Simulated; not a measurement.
## CsPbCl₃ under load (space group P4/mmm): band-edge transport data

Data:

```
CELL_PARAMETERS angstrom
      5.58992     0.00000     0.00000
      0.00000     5.58992     0.00000
      0.00000     0.00000     5.87579
ATOMIC_POSITIONS crystal
  Cs 0.00000 0.00000 0.00000
  Pb 0.50000 0.50000 0.50000
  Cl 0.00000 0.50000 0.50000
  Cl 0.50000 0.00000 0.50000
  Cl 0.50000 0.50000 0.00000
```

Calculation: PBEsol with spin-orbit coupling, rigid bands (plane waves, PAW). Condition of this run: uniaxial stress zz = -2 GPa (compression positive) (the target of the relaxation). Cell: cell and atoms relaxed with PBEsol, then loaded as said. The unloaded cell is the cubic perovskite, the high-temperature phase; the octahedral tilts of the phases stable at lower temperature, which widen the gap, can't form in this five-atom cell.

* **band gap**: 0.72 eV
* **electron conductivity mass (300 K, dilute)**: 0.187 (x), 0.187 (y), 0.182 (z) mₑ
* **hole conductivity mass (300 K, dilute)**: 0.149 (x), 0.149 (y), 0.22 (z) mₑ
* **effective density of states N_c (300 K)**: 1.8e18 cm⁻³
* **effective density of states N_v (300 K)**: 1.5e18 cm⁻³
* **density-of-states mass, electrons**: 0.171 mₑ
* **density-of-states mass, holes**: 0.155 mₑ
* **Seebeck coefficient, n-type 1e19 cm⁻³, 300 K**: -106 μV/K
* **Seebeck coefficient, p-type 1e19 cm⁻³, 300 K**: 99 μV/K
* **best p-type power factor at 300 K for τ = 10 fs (best axis; densities from 1e16 to 1e21 cm⁻³ tried, whether or not they can be reached)**: 2.6 μW/(cm·K²) at 3e20 cm⁻³

Rigid bands; masses and Seebeck coefficients take one relaxation time τ for all states and one kind of carrier; polarons and phonon drag are left out.
